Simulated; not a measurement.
## W2C, alloy series

The reference is W₂C (space group P-3m1, No. 164).

```cif
data_CW2
_chemical_formula_sum 'C1 W2'
_space_group_name_H-M_alt 'P-3m1'
_space_group_IT_number 164
_space_group_name_Hall '-P 3 2"'
_cell_length_a 3.03475
_cell_length_b 3.03475
_cell_length_c 4.65634
_cell_angle_alpha 90.000
_cell_angle_beta 90.000
_cell_angle_gamma 120.000
loop_
_atom_site_label
_atom_site_type_symbol
_atom_site_symmetry_multiplicity
_atom_site_Wyckoff_symbol
_atom_site_fract_x
_atom_site_fract_y
_atom_site_fract_z
_atom_site_occupancy
C1 C 1 a 0.00000 0.00000 0.00000 1
W1 W 2 d 0.33333 0.66667 0.25517 1
```

The other end (x = 1) is PbW₂ (space group P-3m1, No. 164; a hypothetical phase, not in the database extracts checked): 20.14 Å³/atom, gap zero; this end may not be an ambient phase.

Pb replaces a fraction x of C; each row is one arrangement (x, atoms in the cell, starting space group or random), fully relaxed.

Method: PBE-D3(BJ), spin-orbit coupling left out.

Notes on the quantities. mixing energy: to 0.01 eV only: unlike meshes or grids; against an end that may be hypothetical; deviation of the volume from the linear: Vegard-type) interpolation.

| case | mixing energy | shortest interatomic distance | deviation of the volume from the linear |
|---|---|---|---|
| base | – | 2.117 Å | – |
| x(Pb) = 0.5, 12 atoms, P2_1/m | +0.05 eV/atom | 2.097 Å | -6.0 % |
| x(Pb) = 0.75, 12 atoms, C2/m | +0.37 eV/atom | 2.028 Å | +1.2 % |
| x(Pb) = 0.75, 12 atoms, P2/m | +0.14 eV/atom | 2.115 Å | -4.1 % |

Each cell is one ordered arrangement of few atoms, which overstates ordering effects compared with a random alloy. Spin-orbit coupling, missing from the scalar runs, can matter with Pb and W. Stability against distortions was not tested. All final runs are without spin polarisation. PbW2 changed shape or symmetry markedly on relaxing and may have left the parent's structure type. Under x(Pb) = 0.75, 12 atoms, C2/m and x(Pb) = 0.75, 12 atoms, P2/m the cell changed shape so far that it is another structure. The D3 term's C6 switches between coordination references near this geometry, which can add small steps to energies.
